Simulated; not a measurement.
The reference is BN in the zinc blende structure (space group F-43m, No. 216; a = 3.605 Å).

Now apply this change: every N is replaced by Bi; the structure is relaxed again.

Levels (PAW, earlier PAW set): PBEsol (420 eV, without spin-orbit coupling); HSE06+SOC (420 eV, with spin-orbit coupling).

The geometry is relaxed with PBEsol.

| Property | Value |
|---|---|
| PBEsol valence-band top at Γ | 0.00, 0.00, 0.00 eV |
| PBEsol lowest conduction level above the VBM at special points | Γ 0.43 eV; L 0.45 eV; X 0.80 eV |

Problem. How does going to HSE06+SOC change the valence-band top at Γ and lowest conduction level above the VBM at special points?

Solution. The valence-band top at Γ (three highest Kramers pairs, from the VBM) becomes 0.00, 0.00, -1.53 eV (PBEsol: 0.00, 0.00, 0.00 eV); the lowest conduction level above the VBM at special points goes from Γ 0.43 eV; L 0.45 eV; X 0.80 eV to Γ 0.77 eV; L 0.75 eV; X 1.06 eV. The threefold valence maximum splits by Δso ≈ 1.53 eV.

Single points use the geometry relaxed with PBEsol. Differences between runs with and without spin-orbit coupling are approximate. Spin-orbit coupling, missing from the scalar runs, can matter with Bi. The levels and masses belong to the bands next to the band gap. Whether these cells are dynamically stable was not tested. As relaxed here, BiB is a hypothetical phase, not in the database extracts checked.
